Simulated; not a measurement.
**Defect calculation: Ga interstitial in zinc-blende GaP**

The numbers are results of PBE, PAW (plane waves to 420 eV), not measurements. Cell: 64 sites, 2×2×2 repeats of a cell of 8 atoms; final energies on a 2×2×2 shifted mesh. Site at the start: void with 4Ga nearest. Finite-size correction: monopole term and site-potential alignment. Dielectric constants: PBE linear response of the host. Host gap at this level: 1.57 eV. These values are not converged in cell size to better than tenths of an eV. PBE underestimates the host's gap, which shifts levels and can delocalise carriers. Spin–orbit coupling is left out. Each state is the lowest found from its start.

Formation energies E_f are given with the Fermi level at the valence-band maximum. Chemical conditions: Ga-rich (Δμ(Ga) = 0.00 eV; only phases computed here count, gases as isolated molecules at 0 K); P-rich (Δμ(Ga) = -0.86 eV; only phases computed here count, gases as isolated molecules at 0 K). Reference phases: Ga: alpha gallium.

The name describes the start; the neighbours show where the atoms ended.

Charges with a result: +3, +2, +1, 0. Others weren't obtained, and one of them could lie lower, also by skipping a charge.

| charge | moment (μB) | largest move off a lattice site (Å) | neighbours of the last Ga atom of the defect at the end (Å) | image correction with alignment (eV) | E_f, Ga-rich (eV) | E_f, P-rich (eV) |
|---|---|---|---|---|---|---|
| +3* | not spin-polarised | 0.31 | P 2.55, P 2.55, P 2.56, Ga 2.60, Ga 2.60, Ga 2.60, Ga 2.74 | – | – | – |
| +2* | 1.0 | 0.23 | Ga 2.60, Ga 2.60, Ga 2.60, Ga 2.61 | – | – | – |
| +1 | not spin-polarised | 0.21 | Ga 2.59, Ga 2.59, Ga 2.59, Ga 2.59 | 0.30 | 2.22 | 3.08 |
| 0* | quenched | 0.20 | Ga 2.58, Ga 2.58, Ga 2.58, Ga 2.58 | – | – | – |

* At this level the carrier isn't localised at the defect: at charge +3 holes occupy the valence band; at charge +2 holes occupy the valence band; at charge 0 electrons occupy the conduction band. Such a state is shallow or no state of the defect, and this cell gives it no level.

Starting moments that weren't kept: charge 0 began with 1 μB and ended with 0.0.

No other site or start that was run ended lower by more than 0.1 eV.

Flagged in the runs: a strain field that reaches the edge of the cell.
